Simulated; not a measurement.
Pressure series in Rh2Ge

The reference is Rh2Ge (space group Pnma, No. 62).

```
Rh2Ge
1.0
    5.51519     0.00000     0.00000
    0.00000     4.05243     0.00000
    0.00000     0.00000     7.65291
Ge Rh
4 8
Direct
  0.78735   0.75000   0.10401
  0.21265   0.25000   0.89599
  0.71265   0.25000   0.60401
  0.28735   0.75000   0.39599
  0.47065   0.75000   0.70506
  0.52935   0.25000   0.29494
  0.02935   0.25000   0.20506
  0.97065   0.75000   0.79494
  0.33737   0.75000   0.06973
  0.66263   0.25000   0.93027
  0.16263   0.25000   0.56973
  0.83737   0.75000   0.43027
```

Cell and atoms are relaxed at each pressure.

Calculations: Kohn–Sham DFT with the PBE functional, run with PAW and 420 eV plane waves, no spin-orbit coupling, earlier PAW set.

Notes on the quantities. enthalpy: H = E + PV relative to the base's energy.

| case | shortest interatomic distance | enthalpy | density |
|---|---|---|---|
| base | 2.496 Å | – | 10.81 g/cm³ |
| pressure −2 GPa | 2.500 Å | -0.18 eV/atom | 10.70 g/cm³ |
| pressure −1 GPa | 2.498 Å | -0.09 eV/atom | 10.76 g/cm³ |
| pressure 3 GPa | 2.489 Å | +0.26 eV/atom | 10.97 g/cm³ |
| pressure 7 GPa | 2.480 Å | +0.61 eV/atom | 11.17 g/cm³ |
| pressure 15 GPa | 2.464 Å | +1.29 eV/atom | 11.52 g/cm³ |
| pressure 30 GPa | 2.438 Å | +2.51 eV/atom | 12.09 g/cm³ |
| pressure 50 GPa | 2.408 Å | +4.06 eV/atom | 12.73 g/cm³ |
| pressure 75 GPa | 2.373 Å | +5.90 eV/atom | 13.40 g/cm³ |
| pressure 100 GPa | 2.343 Å | +7.66 eV/atom | 13.98 g/cm³ |

Load acts through the strain it causes; cell and atoms are relaxed under it. No phonon test of stability was made. No other phases were tried under pressure. The final runs are not spin-polarised.
